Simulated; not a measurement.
Cells marked so need not be the phases stable at ambient conditions, and some may be hypothetical.

By PBEsol, each system below comes out a metal.

Ballistic conductance counts the channels of both spins, as a mean over 0.1 eV about the Fermi level; spin-orbit coupling is left out.

A. MnRh (Pm-3m, CsCl type, not sure to be the ambient phase, 2 atoms a cell, 13.9 Å³ an atom, -7 GPa at this level), current normal to (111), imposed ferromagnetic order
B. Mn₃Pt (P6_3/mmc, not sure to be the ambient phase, 8 atoms a cell, 12.0 Å³ an atom, -12 GPa at this level), current normal to (001), run without spin polarization, so with no moments on Mn
C. LaCu₂ (P6/mmm, not sure to be the ambient phase, 3 atoms a cell, 20.6 Å³ an atom, -3 GPa at this level), current normal to (001)
D. RhPb (P6/mmm, not sure to be the ambient phase, 6 atoms a cell, 21.0 Å³ an atom, -3 GPa at this level), current normal to (110)

Question: Order them by ballistic conductance per area (highest first) at the level PBEsol.

Answer: A (0.97 × 10¹⁵ S/m²), B (0.62 × 10¹⁵ S/m²), C (0.50 × 10¹⁵ S/m²), D (0.26 × 10¹⁵ S/m²)
